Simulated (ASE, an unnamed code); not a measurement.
A thermal frame of Si2Ni, cell Si64Ni32, brought to this temperature after a much hotter stage [in the CHGNet run: it was liquid; mean temperature 1361 K (target 1370 K); density 4.32 g/cm³, volume +11 % from the start crystal's; mean pressure 0.5 GPa against a target of 0], from MD with the machine-learned potential CHGNet 0.3.0 in ASE at 1370 K. Computed with LDA (plane waves, PAW; the unnamed code).

```json
{
  "plane_wave_cutoff": "420 eV",
  "k-points": "one point, (1/4, 1/4, 1/4)",
  "Fermi-Dirac width": "0.118 eV",
  "spin": "not polarised; no spin-orbit coupling"
}
```

A check of the k-sampling: on the last frame of the same run a denser mesh moved the PBE forces by 0.054 eV/Å rms, the static pressure by 0.00 GPa and the free energy by 1 meV/atom. Warnings of the run: pseudo functional mismatch.

```xyz
96
Lattice="11.2189 0.0000 0.0000 0.0000 11.2189 0.0000 0.0000 0.0000 11.2189" Properties=species:S:1:pos:R:3 pbc="T T T"
Si     5.6127     4.4034     6.0952
Si    -0.2667     1.5763     3.4667
Ni    -1.9482     0.2905    -0.0019
Si     1.7717     2.5866     4.1412
Si     0.8357     5.4534     3.5800
Ni     2.3703     4.8436     5.5109
Si     6.0562     6.9030     1.3912
Si     3.4568    -1.0379     3.7246
Ni     1.8732     0.8671     2.6990
Si     4.6100     1.3551     3.7786
Si     3.6960     4.2813     7.6318
Ni     6.0107     4.1453     3.6350
Si     4.0202     5.2075    10.1239
Si     1.0280     3.2867    11.4919
Ni     2.1534    -2.1697     5.6365
Si     2.6023    -1.4985     7.7932
Si     2.1167     6.7204     6.6115
Ni     2.4186     6.3794     8.9443
Si     9.1908     6.1728     6.9647
Si     3.6727     0.5416     6.9591
Ni     1.8415    -2.7233     9.4522
Si     5.6083     3.5469    11.2956
Si     4.2987     8.6239    12.9663
Ni     1.4714     0.5811     7.3977
Si     2.2569    13.6228     6.5225
Si     0.5690    10.0317     2.1079
Ni     2.2338     7.9257     2.3056
Si    -1.1085     3.9911    -1.0236
Si     0.4863     8.2576     3.8594
Ni    -1.0294     6.5349     3.3867
Si    -0.2759     8.6228    -0.4325
Si     4.0004     5.1079     4.4198
Ni     6.5407     8.8501     1.9858
Si     2.2938     9.1350     0.3506
Si     3.6693    10.9314    -0.4059
Ni     0.3267     5.7275    -0.4793
Si     3.6794    13.9608     9.4554
Si     0.8635     4.6977     8.5743
Ni    -1.7780     9.6212     4.9134
Si    -2.1994     7.4248     5.0327
Si    -4.3807     6.1260     4.3277
Ni    -2.2205     7.9933     9.6615
Si     6.2513     6.7400     6.5987
Si     3.4373     7.3600     4.0655
Ni     1.9713     4.8804    12.6404
Si     2.6098     6.8020    11.0339
Si     4.6886     9.7063     8.9456
Ni     4.3679     8.2509     5.8725
Si     5.3923     1.9486     7.8011
Si     3.1693     2.0149     1.4263
Ni     2.3264     1.6118    -0.5411
Si    10.9940    -0.1541     5.4602
Si     6.7820    -0.5062     0.6313
Ni     3.4565     3.4077     3.1975
Si     6.7928     1.0873     3.0393
Si     4.5758     4.8978     1.9051
Ni     5.2450     1.3546    -0.2458
Si    10.3528     1.5252     8.0077
Si    11.4400     3.9036     6.0312
Ni     9.9543     4.3961     1.9845
Si     6.2378     5.3653    10.1232
Si     9.8532    -0.7126     9.1521
Ni     5.9022     2.4596     5.4224
Si     8.1483     3.4321     9.2453
Si     8.2608     3.7145     6.1242
Ni     7.4388     4.9898     7.9452
Si    12.3321     2.3944     8.9483
Si    12.5106    -0.3019     9.6149
Ni     8.9618    -0.0221     6.9066
Si    11.5067     0.7542    11.6159
Si     9.3589    -2.6052     7.0335
Ni     8.9141     0.7969     3.7838
Si     7.0721    11.8883     5.7603
Si     5.1568    10.6185     5.6549
Ni     7.1478     2.1050     1.1289
Si     9.8005     3.9819     4.0324
Si     7.4491     9.9407     3.6867
Ni     4.8897    11.1541     1.8418
Si     7.2995    12.4303    -1.2696
Si     8.6245     6.9908     1.9949
Ni     9.9192     2.0687     5.6868
Si     9.3293    10.6964     2.0163
Si     9.2246    13.8198     0.6953
Ni     7.6356     5.2512     1.0186
Si     8.3683     9.4017    11.1895
Si     4.1553     7.2591     7.9324
Ni    10.2085     3.8729     7.6824
Si     0.2709     6.9292    12.6333
Si     5.8242     7.9239    10.3644
Ni     6.2041    10.7753     7.7930
Si     7.5662     9.1373     8.2572
Si     8.9305     6.2427    10.8116
Ni    11.3511     7.8818     6.1690
Si     7.8889     3.3855    14.2616
Si    11.1330     7.4381     8.5138
Ni     7.0580     9.1893     5.9102
```

Problem. Give the forces on all atoms (eV/Å), the static pressure (no kinetic part).

Solution. 
```tsv
atom	Fx Fy Fz
Si1	0.506 1.306 1.181
Si2	0.233 -0.036 0.154
Ni3	-0.936 1.444 -0.593
Si4	-0.515 -0.037 1.120
Si5	1.274 -0.744 -0.150
Ni6	-3.222 -1.681 0.919
Si7	-0.261 -1.945 -0.019
Si8	-0.257 0.482 -0.060
Ni9	-0.894 -1.480 0.604
Si10	-1.015 0.440 0.168
Si11	-0.510 0.357 -0.717
Ni12	-1.245 0.644 0.609
Si13	-1.051 -1.026 -0.339
Si14	-0.821 0.571 0.074
Ni15	-0.076 -0.192 -0.724
Si16	-0.759 0.123 -1.253
Si17	-0.511 1.323 -0.442
Ni18	-0.555 -2.356 -1.840
Si19	0.138 -1.314 1.115
Si20	0.508 -0.313 0.606
Ni21	-0.956 0.986 1.436
Si22	0.016 -0.877 1.473
Si23	0.220 1.040 0.639
Ni24	-0.892 -0.716 0.473
Si25	-0.103 1.324 -0.578
Si26	0.496 0.159 -0.024
Ni27	-0.681 -0.230 -0.400
Si28	1.130 0.971 0.313
Si29	0.034 0.202 0.681
Ni30	0.267 0.170 0.089
Si31	0.417 -0.482 -0.079
Si32	2.813 1.195 -1.354
Ni33	0.843 1.194 -0.263
Si34	-0.099 0.410 0.435
Si35	0.552 -0.345 0.492
Ni36	0.280 -0.353 -0.577
Si37	1.768 0.291 0.330
Si38	-0.100 0.637 0.489
Ni39	-0.525 -0.521 0.202
Si40	-0.512 -0.359 -1.195
Si41	0.138 -0.024 -0.416
Ni42	0.255 1.008 -1.452
Si43	-0.050 0.845 0.520
Si44	-0.174 0.353 0.173
Ni45	0.203 1.193 0.440
Si46	-0.976 0.017 1.967
Si47	0.095 -0.229 0.509
Ni48	0.851 0.316 0.330
Si49	0.420 -0.380 -0.153
Si50	1.643 0.305 0.014
Ni51	-0.772 -1.087 -0.564
Si52	0.485 0.798 0.767
Si53	-1.884 2.335 0.409
Ni54	0.450 -0.638 -0.966
Si55	0.180 -0.155 0.152
Si56	-0.093 0.010 -1.021
Ni57	-0.579 0.126 0.266
Si58	-0.781 -0.365 -1.113
Si59	0.629 0.008 -1.635
Ni60	0.091 0.237 -1.069
Si61	2.859 1.204 -1.354
Si62	-0.194 0.636 0.031
Ni63	0.292 -1.375 -0.433
Si64	-0.813 -0.717 -0.590
Si65	-0.273 -0.202 0.014
Ni66	-0.236 0.869 -0.953
Si67	0.492 -0.338 -0.631
Si68	-0.316 -0.720 -0.504
Ni69	0.153 -0.605 0.178
Si70	-0.353 0.044 0.603
Si71	1.016 1.454 -0.239
Ni72	-0.620 -0.872 0.918
Si73	2.164 -0.104 0.502
Si74	-0.877 -1.779 -0.710
Ni75	0.069 -0.181 -0.522
Si76	1.168 0.036 2.356
Si77	0.595 0.062 0.693
Ni78	-0.010 -0.464 0.209
Si79	0.157 0.133 -0.420
Si80	-0.914 0.514 -0.305
Ni81	0.131 0.464 0.406
Si82	0.721 -0.385 0.784
Si83	0.789 -0.084 0.037
Ni84	-0.890 -1.026 0.129
Si85	1.116 -1.247 0.056
Si86	0.649 0.840 0.096
Ni87	-2.453 -0.176 1.302
Si88	-0.020 -0.454 0.376
Si89	0.100 -0.074 -0.382
Ni90	0.747 1.046 -0.308
Si91	-1.129 0.404 0.528
Si92	0.821 -1.357 0.082
Ni93	-0.569 0.118 -0.014
Si94	-0.223 -0.488 -1.956
Si95	0.652 -0.150 -0.247
Ni96	0.070 0.038 0.113
```
static pressure (no kinetic part): -5.92 GPa
